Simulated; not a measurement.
Worked example: relaxation of the atoms of SrGa2 (P6/mmm, lowered to P6mm at the start by moving one atom; 3 atoms in the cell).

Level of theory: LDA (PW92), default PAW files made with PBE (plane waves).

The change in words: one atom moved by 0.15 angstrom; relax: default → atoms; relax.f_tol: default → 0.002 eV/Å. Reference geometry:
```yaml
crystal:
  lattice:
    - [4.32940, 0.00000, 0.00000]
    - [-2.16470, 3.74937, 0.00000]
    - [0.00000, 0.00000, 4.82454]
  atoms:
    - { symbol: Sr, position: [0.00000, 0.00000, 0.00000] }
    - { symbol: Ga, position: [0.33333, 0.66667, 0.50000] }
    - { symbol: Ga, position: [0.66667, 0.33333, 0.50000] }
```

Reference input (self-consistent single point, DFT, LDA (PW92), plane waves, default PAW files made with PBE): basis.ecutwfc = 420 eV; kpoints.mp_grid.grid = 9 9 7; hamiltonian.xc = lda; hamiltonian.pseudopotentials = {kind: paw} (the program's default PAW files); scf.occupations.method = fermi_dirac; scf.occupations.width = 0.1 eV. This run's input differs from it in these lines:

```diff
@@ -7,3 +7,3 @@
   atoms:
-    - { symbol: Sr, position: [0.00000000, 0.00000000, 0.00000000] }
+    - { symbol: Sr, position: [0.00000000, 0.00000000, 0.03109100] }
     - { symbol: Ga, position: [0.33333300, 0.66666700, 0.50000000] }
@@ -23,2 +23,4 @@
     width: 0.1 eV
+relax:
+  f_tol: 0.002
 output:
```

Output (repeated stretches shortened):

```
   [... SCF lines of the steps left out ...]
relax step   1: F+E_penalty+E_count = -10859.84141528 eV  Δ(F+E_penalty+E_count) = +0.000e0 eV  max|allowed force component| = 3.483e-1 eV/Å  Δτ_max = 0.0000 Å  (8 SCF iters, dr2 threshold 1.00e-7 eV, accepted)
relax step   2: F+E_penalty+E_count = -10859.86321305 eV  Δ(F+E_penalty+E_count) = -2.180e-2 eV  max|allowed force component| = 1.410e-1 eV/Å  Δτ_max = 0.0596 Å  (5 SCF iters, dr2 threshold 7.58e-6 eV, accepted)
relax step   3: F+E_penalty+E_count = -10859.86744793 eV  Δ(F+E_penalty+E_count) = -4.235e-3 eV  max|allowed force component| = 3.553e-3 eV/Å  Δτ_max = 0.0394 Å  (6 SCF iters, dr2 threshold 1.24e-6 eV, accepted)
relax step   4: F+E_penalty+E_count = -10859.86744794 eV  Δ(F+E_penalty+E_count) = -1.486e-8 eV  max|allowed force component| = 3.628e-3 eV/Å  Δτ_max = 0.0000 Å  (4 SCF iters, accepted)
relax step   5: F+E_penalty+E_count = -10859.86745075 eV  Δ(F+E_penalty+E_count) = -2.806e-6 eV  max|allowed force component| = 1.242e-6 eV/Å  Δτ_max = 0.0010 Å  (4 SCF iters, accepted)
the relaxation is at rest under the 12 symmetry operations that the run kept from its start: a minimum is not shown …
Stability not checked: this state was not tested for a lower state beside it, because too few of the mixer's solves of this state at the end of the SCF gave a …
Free energy (F): -10859.867451 eV
Internal energy: -10859.826128 eV  (E = F + TS)
E sigma→0 (E₀):  -10859.846789 eV
Entropy (-TS):   -0.041323 eV (-13.774 meV/atom)
Fermi energy:    7.606261 eV
--- Forces (eV/Å), atoms counted from 1 ---
  atom   1  Sr     0.00000000    -0.00000000    -0.00000493
   [... lines left out ...]
  F+E_penalty+E_count = -10859.86745075 eV   max|allowed force component| = 1.242e-6 eV/Å
  atoms:
    - { symbol: Sr, position: [-5.969555361235373e-35, -5.707413931800769e-36, 0.010361928060730911] }
    - { symbol: Ga, position: [0.3333333333333333, 0.6666666666666667, 0.5103645359696345] }
    - { symbol: Ga, position: [0.6666666666666666, 0.33333333333333337, 0.5103645359696345] }
```

The run converged. 

Summary of the result:
```
Property                                                 Result
-----------------------------------------------  --------------
Free energy E − TS (on the zero of these files)  -10859.8675 eV
Fermi level (on the code's own zero)                    7.61 eV
Pressure                                              -3.56 GPa
Relaxation steps                                              5
```

The starting cell comes from a database of computed structures (which also holds hypothetical and non-ambient phases and stackings), without a prior relaxation at this level. Its lattice was rescaled by up to half a per cent. For this run, on top of that: one atom moved by 0.15 angstrom. The relaxation keeps the symmetry of its start, so its end need not be a minimum. The program's pressure includes its estimate of the finite-basis (Pulay) stress.

Cost on one core of a shared machine: roughly 50 s.

Keys are those of the program.
